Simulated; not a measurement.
Output of an unnamed-code run (abridged):

```
WARN the atoms were moved onto the symmetric positions of the space group found under crystal.symmetry.tolerance 1.0e-5 (fractional …
WARN output.stress: scf.convergence.dr2_threshold = 1e-7 eV (the SCF's general default) is looser than the 9e-10 eV advised for a printed stress (1e-10 eV for …
WARN output.stress: scf.exx.energy_threshold = 1e-6 eV is looser than the 9e-8 eV advised for a stress under a hybrid functional (1e-8 eV for each atom of the …
WARN dft: RAYON_NUM_THREADS=1 ignored (pool sized by the plan → 1); use --threads N
Pseudopotentials: kind: paw
Pseudopotential: Si, paw, valence charge 4
Pseudopotential: O, paw, valence charge 6
davidson cushion auto → on  (no smearing: the cushion is to keep the highest requested band from converging to the state above it …
Crystal: 9 atoms, lattice volume = 112.776 Å³
Basis set: ecut = 420 eV, 2197 PW (Γ), exchange–correlation on 72×72×80 points (8 copies of the dense FFT grid, shifted against one another)
Bands: 33, of which v1, the nominal top of the filled ones, is band 24 counted from 1 (23 counted from 0)
Symmetry: 6 space group operations
Space group: P3121 (ITA 152), of the structure as read, at distance tolerance 4.8e-5 Å
k-points: 9 of 48 (time reversal used)
PAW frozen core: Si, regenerated for the run's functional, and the local potential with it
PAW frozen core: O, regenerated for the run's functional, and the local potential with it
Initial density: superposition of atomic densities (chi_scale 0.1, normalization cell, long waves kept (reshape's long-wave potential 0.01 eV rms))
Initial wavefunctions: pseudopotential atomic-orbital guess
Eigensolver: davidson
Functional: x = pbe(κ = 0.804, μ = 0.2195149727645171), c = pbe(β = 0.06672455060314922), warm-up for x = pbe(κ = 0.804, μ = 0.2195149727645171) + 0.25 (exact − pbe) at short range (hse, ω = 0.20786987370883472 Å⁻¹), c = pbe(β = [...]
   [... inner SCF lines left out ...]
SCF 1 stopped early in 5 iterations: F = -5322.159820 eV  dr2 = 1.33e-3
Functional: x = pbe(κ = 0.804, μ = 0.2195149727645171) + 0.25 (exact − pbe) at short range (hse, ω = 0.20786987370883472 Å⁻¹), c = pbe(β = 0.06672455060314922); HSE06 as pw.x's `hse` composes it (authors' and Libxc's form: `xc: wpbeh`)
Exchange kernel: α = 0.2500, screened, ω = 0.2079 Å⁻¹, Wigner–Seitz truncation, v(0) = 1041.4643 eV·Å³, q-mesh 4×4×3, nearest image of the exchange supercell L = 16.25 Å, pair-density grid 24×24×27, without the augmentation charges, whose exchange [...]
SCF 2 stopped early in 6 iterations: F = -5323.265122 eV  dr2 = 5.89e-7
hybrid outer 1: dexx = +1.599e-2 eV, tail = 2.75e-5 eV
Exchange kernel: α = 0.2500, screened, ω = 0.2079 Å⁻¹, Wigner–Seitz truncation, v(0) = 1041.4643 eV·Å³, q-mesh 4×4×3, nearest image of the exchange supercell L = 16.25 Å, pair-density grid 24×24×27, without the augmentation charges, whose exchange [...]
SCF 3 converged in 5 iterations: F = -5323.265321 eV  dr2 = 8.33e-10
hybrid outer 2: dexx = +2.588e-7 eV, tail = 8.77e-9 eV, Δε = 7.71e-4 eV (about 1.60e-5 eV left of the loop's levels), ΔF = 1.87e-3 eV/Å (tail 2.29e-4)
hybrid SCF converged: 2 outer / 11 inner (+5 warm-up), last move |dexx| = 2.59e-7 eV, tail = 8.77e-9 eV
Stability not checked (fock_operator)
Free energy (F): -5323.265321 eV
Frozen-core exchange: fock
Harris-Foulkes:  -5323.265321 eV  (|F-HF|=4.04e-10)
Internal energy: -5323.265321 eV  (E = F + TS)
E sigma→0 (E₀):  -5323.265321 eV
Fermi energy:    1.171987 eV
--- Per-component energies (eV) ---
  E_band       = -292.656987
  E_kinetic    = 1176.391885
  E_local      = -2925.572177  (includes V_loc(G=0)·N_el)
  E_nonlocal   = 372.314805
  E_hartree    = 1074.609143
  E_xc         = -486.122241
  E_vxc        = -557.645154  (∫ρ·V_xc dr)
  E_exx        = -138.491967  (= α·E_x^exact, valence–valence)
  E_paw        = -2499.932383  (= ΣΔE_a)
  E_vpaw       = -230.385654  (= ΣTr[D̂ρ^β])
  E_aug_tail   = 0.004950  (compensation charges beyond the density's cutoff)
  E_ewald      = -1896.130032
  E_core_change = -0.337308  (= ΣΔE_core)
  E_smearing   = -0.000000  (= −TS)
  E_closure    = 0.000004  (closes the sum)
  Σ components = -5323.265321   (vs F -5323.265321, Δ=0.00e0)
--- Forces (eV/Å), atoms counted from 1 ---
  atom   1  Si    -0.00493244    -0.00854323     0.00000000
  atom   2  Si     0.00986487    -0.00000000    -0.00000000
  atom   3  Si    -0.00493244     0.00854323     0.00000000
  atom   4  O      0.00399465    -0.03067848    -0.01595131
  atom   5  O      0.02457102     0.01879871    -0.01595131
  atom   6  O     -0.02856567     0.01187977    -0.01595131
  atom   7  O     -0.02856567    -0.01187977     0.01595131
  atom   8  O      0.00399465     0.03067848     0.01595131
  atom   9  O      0.02457102    -0.01879871     0.01595131
  max |Σ_I F_I| component: 8.67e-17 eV/Å
--- Stress (GPa, compression-positive) ---
        1.871497       0.000000       0.000000
        0.000000       1.871497       0.000000
        0.000000       0.000000       1.545962
  P = ⅓ Tr σ = 1.7630 GPa (17.630 kbar)
  The stress holds the Pulay correction. Without it, at fixed plane waves, as pw.x and ABINIT print it: P = 1.5270 GPa
--- Band table (eV; the first three rows and the last of 9) ---
  k-point 0: bands = ["-19.7832", "-18.1802", "-18.1802", "-17.4930", "-17.4696", "-17.4696", "-7.4058", "-7.4058", "-4.4650", "-4.3632", "-4.2257", "-4.2257", "-1.9244", "-1.9244", "-1.6764", "-1.3974", "-0.3202", "-0.3202", "-0.2974", "0.1298", [...]
  k-point 1: bands = ["-19.5576", "-18.9510", "-17.6088", "-17.4919", "-17.4862", "-17.4501", "-8.4175", "-5.9511", "-4.8558", "-4.5841", "-4.5155", "-3.6908", "-1.9138", "-1.6578", "-1.5444", "-1.0642", "-0.7681", "-0.6120", "-0.4812", "-0.3786", [...]
  k-point 2: bands = ["-19.5940", "-18.3888", "-18.1529", "-17.5488", "-17.5041", "-17.4779", "-7.4876", "-7.0034", "-4.5321", "-4.4870", "-4.3435", "-3.8916", "-2.1263", "-1.7918", "-1.6195", "-1.1107", "-0.8825", "-0.4268", "-0.3669", "0.0419", [...]
  k-point 8: bands = ["-19.2068", "-18.7533", "-18.1939", "-17.5747", "-17.5452", "-17.5025", "-7.4418", "-6.3114", "-5.4821", "-4.3247", "-4.0075", "-3.8555", "-2.1916", "-1.9213", "-1.5443", "-1.1467", "-0.8531", "-0.6562", "-0.1741", "0.0138", [...]
```

The structure:

```xyz
9
Lattice="4.9027 0.0000 0.0000 -2.4513 4.2458 0.0000 0.0000 0.0000 5.4177" Properties=species:S:1:pos:R:3 pbc="T T T"
Si     1.3019     2.2549     0.0000
Si     2.2989     0.0000     1.8059
Si    -1.1495     1.9909     3.6118
O      0.3065     1.7552     4.2523
O      0.7780     3.6337     0.6405
O     -1.0846     3.1028     2.4464
O      1.3668     1.1431     1.1654
O      2.7579     2.4907     4.7772
O      3.2294     0.6121     2.9713
```

**Question.** Reconstruct the input of this run.

**Answer.** Other spellings and defaults could give the same log, and not every line can be read from it. The input that was run (DFT, HSE06, plane waves, PAW files made with PBE):

Unnamed-code input:
```yaml
# SiO2
crystal:
  lattice:
    - [4.902683, 0.000000, 0.000000]
    - [-2.451341, 4.245848, 0.000000]
    - [0.000000, 0.000000, 5.417722]
  atoms:
    - { symbol: Si, position: [0.531090, 0.531090, 0.000000] }
    - { symbol: Si, position: [0.468910, 0.000000, 0.333333] }
    - { symbol: Si, position: [0.000000, 0.468910, 0.666667] }
    - { symbol: O, position: [0.269220, 0.413390, 0.784890] }
    - { symbol: O, position: [0.586610, 0.855830, 0.118223] }
    - { symbol: O, position: [0.144170, 0.730780, 0.451557] }
    - { symbol: O, position: [0.413390, 0.269220, 0.215110] }
    - { symbol: O, position: [0.855830, 0.586610, 0.881777] }
    - { symbol: O, position: [0.730780, 0.144170, 0.548443] }
basis:
  ecutwfc: 420.0
kpoints:
  mp_grid: { grid: [4, 4, 3] }
hamiltonian:
  xc: hse06
  pseudopotentials: { paw: { folder: ./paw }, kind: paw }
scf:
  occupations: { method: fixed }
output:
  forces: true
  eigenvalues: true
  stress: true
```

The starting cell comes from a database of computed structures (which also holds hypothetical and non-ambient phases and stackings), without a prior relaxation at this level. Its lattice was rescaled by a random factor within 2.5 % of one. The unnamed code's pressure includes its estimate of the finite-basis (Pulay) stress.

The unnamed code is a program for electronic structure.
